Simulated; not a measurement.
Start of a relaxation of tetragonal BaTiO3 (1 0 1) on zinc-blende GaP (1 1 0) (film strained to the substrate, started from cuts of the bulks and a machine-learned relaxation; slabs Ga8P8 and Ba4Ti4O12, which can lie off the formulas), prepared with a machine-learned potential:

```
CELL_PARAMETERS angstrom
      3.89423     0.00000    -0.00955
      3.89423     5.50727    -0.07325
      0.25503     0.13007    28.65330
ATOMIC_POSITIONS crystal
  Ga 0.72435 0.99258 0.11309
  Ga 0.77482 0.43482 0.06732
  Ga 0.73836 0.98838 0.25132
  Ga 0.74348 0.48444 0.18539
  Ga 0.71589 0.00238 0.38957
  Ga 0.73403 0.48931 0.31933
  Ga 0.74019 0.96275 0.53681
  Ga 0.70918 0.50330 0.45388
  P  0.47762 0.23098 0.04142
  P  0.46482 0.75122 0.11965
  P  0.49243 0.23463 0.18253
  P  0.48660 0.74008 0.25210
  P  0.48449 0.23872 0.31980
  P  0.46753 0.75126 0.38516
  P  0.45540 0.25639 0.45830
  P  0.31838 0.88769 0.49276
  Ba 0.21953 0.97868 0.63457
  Ti 0.22607 0.47253 0.62653
  O  0.48019 0.22028 0.58570
  O  0.96470 0.73577 0.58851
  O  0.71484 0.48315 0.64026
  Ba 0.68357 0.50999 0.73717
  Ti 0.68307 0.01053 0.73637
  O  0.93272 0.76275 0.69418
  O  0.44588 0.24970 0.69201
  O  0.17881 0.01435 0.74749
  Ba 0.16534 0.02403 0.84407
  Ti 0.16517 0.52412 0.84275
  O  0.41300 0.27813 0.79954
  O  0.92417 0.76693 0.79946
  O  0.66388 0.52512 0.85381
  Ba 0.65525 0.52976 0.95255
  Ti 0.65480 0.03166 0.94736
  O  0.90679 0.78105 0.90581
  O  0.41001 0.27750 0.90592
  O  0.16607 0.02181 0.95951
```

Computed with PBE (plane waves to 420 eV, PAW). Spin–orbit coupling is left out; the runs are not spin-polarised. Its k-point mesh 7×4×1, Fermi–Dirac width 0.05 eV.

Held fixed: cell quantities a, b, gamma; free forces relaxed under 0.04 eV/Å.

Problem. What does it relax into, and how much energy is released?

Solution. The energy falls by 0.645 eV, and the end has space group P1.

```
CELL_PARAMETERS angstrom
      3.89418    -0.00024    -0.02114
      3.89379     5.50500    -0.18357
      0.17041    -0.38019    28.94793
ATOMIC_POSITIONS crystal
  Ga 0.68940 0.01442 0.10909
  Ga 0.81035 0.39290 0.06887
  Ga 0.65555 0.04756 0.24651
  Ga 0.67122 0.53196 0.18047
  Ga 0.62108 0.08179 0.38290
  Ga 0.64023 0.56271 0.31397
  Ga 0.78409 0.92025 0.54354
  Ga 0.61580 0.58751 0.44807
  P  0.47341 0.22988 0.03354
  P  0.44211 0.76159 0.11089
  P  0.42350 0.27970 0.17713
  P  0.40497 0.79813 0.24626
  P  0.39076 0.31215 0.31327
  P  0.37585 0.82703 0.37987
  P  0.36606 0.33703 0.45136
  P  0.26230 0.94220 0.50000
  Ba 0.26077 0.94329 0.64087
  Ti 0.26352 0.44053 0.63165
  O  0.53074 0.17352 0.59415
  O  0.01231 0.69199 0.59417
  O  0.75920 0.44485 0.64615
  Ba 0.73538 0.46845 0.74072
  Ti 0.73515 0.96873 0.74004
  O  0.98926 0.71475 0.69851
  O  0.50108 0.20293 0.69821
  O  0.23257 0.97124 0.75084
  Ba 0.21117 0.99243 0.84545
  Ti 0.21034 0.49327 0.84409
  O  0.46592 0.23773 0.80270
  O  0.97329 0.73037 0.80287
  O  0.70885 0.49460 0.85564
  Ba 0.68634 0.51698 0.94958
  Ti 0.68164 0.02147 0.94726
  O  0.95329 0.75022 0.90847
  O  0.44761 0.25565 0.90655
  O  0.19631 0.00696 0.95836
```
